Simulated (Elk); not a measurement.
A self-consistent single point of ZrC (I4mm, 2 atoms in the cell) with Elk.

Method of the run: PBE, all-electron FP-LAPW, Elk's shipped species files, APW+lo basis with extra local orbitals (Elk).

```yaml
crystal:
  lattice:
    - [0.00000, 2.35705, 2.35705]
    - [2.35705, 0.00000, 2.35705]
    - [2.35705, 2.35705, 0.00000]
  atoms:
    - { symbol: Zr, position: [0.01061, 0.01061, 0.98939] }
    - { symbol: C, position: [0.50000, 0.50000, 0.50000] }
```

Reference input (self-consistent single point, DFT, PBE, all-electron FP-LAPW, Elk's shipped species files, APW+lo basis with extra local orbitals): xctype = 20; rgkmax = 8; stype = 3; swidth = 0.00367493 Ha; ngridk = 6 6 6; gmaxvr = 16 1/bohr; nxlo = 2; lorbcnd = true; lmaxi = 3. This run's input differs from it in these lines:

```diff
@@ -27,2 +27,8 @@
 
+epspot
+  3.7e-16
+
+epsengy
+  3.7e-14
+
 scale
```

Output (repeated stretches shortened):

```
│ Self-consistent loop started │
│ Loop number : 1 │
 total energy                :     -3636.98913951
│ Loop number : 2 │
 total energy                :     -3637.15137696
RMS change in Kohn-Sham potential (target) :    2.116837361     (  0.3700000000E-15)
Absolute change in total energy (target)   :   0.1622374497     (  0.3700000000E-13)
│ Loop number : 3 │
 total energy                :     -3637.01885172
RMS change in Kohn-Sham potential (target) :    2.084871845     (  0.3700000000E-15)
Absolute change in total energy (target)   :   0.9196587384E-01 (  0.3700000000E-13)
│ Loop number : 4 │
   [... lines left out ...]
Absolute change in total energy (target)   :   0.2693909664E-06 (  0.3700000000E-13)
│ Loop number : 198 │
 total energy                :     -3637.46882986
RMS change in Kohn-Sham potential (target) :   0.1559875372E-08 (  0.3700000000E-15)
Absolute change in total energy (target)   :   0.9921632227E-07 (  0.3700000000E-13)
│ Loop number : 199 │
 total energy                :     -3637.46882987
RMS change in Kohn-Sham potential (target) :   0.2223898993E-08 (  0.3700000000E-15)
Absolute change in total energy (target)   :   0.3020977601E-07 (  0.3700000000E-13)
│ Loop number : 200 │
Reached self-consistent loops maximum

Energies :
 Fermi                       :     0.397073749723
 total energy                :     -3637.46882987

Density of states at Fermi energy :    9.666007021
 (states/Hartree/unit cell)

Estimated indirect band gap :   0.8590318740E-02
 from k-point     37 to k-point     46
Estimated direct band gap   :   0.1404253024E-01
 at k-point      7

Charges :
 core                        :    30.00000000
 valence                     :    16.00000000
 interstitial                :    2.917971179
 muffin-tins (core leakage)
  species :    1 (Zr)
   atom    1                 :    37.95831581     (  0.4236870161E-05)
  species :    2 (C)
   atom    1                 :    5.123713015     (  0.5046168263E-05)
 total in muffin-tins        :    43.08202882
 total calculated charge     :    46.00143858
 total charge                :    46.00000000
 error                       :   0.1438581736E-02

│ Self-consistent loop stopped │
```

The run ended unconverged after 200 iterations, with the changes in both the potential and the energy stalled far above their extremely tight targets. The energy itself had settled to about 1e-7 Ha. The estimated band gaps are artefacts of the coarse 6 6 6 k-mesh: ZrC is a metal. 

The starting cell has typed, rounded lattice constants, without a prior relaxation at this level. Its lattice was rescaled by up to half a per cent. One atom was moved a little off its site on purpose. Values depend on the basis (sphere radii, cutoffs, local orbitals), which need not be converged.

Cost on one core of a shared machine: roughly 3 min.
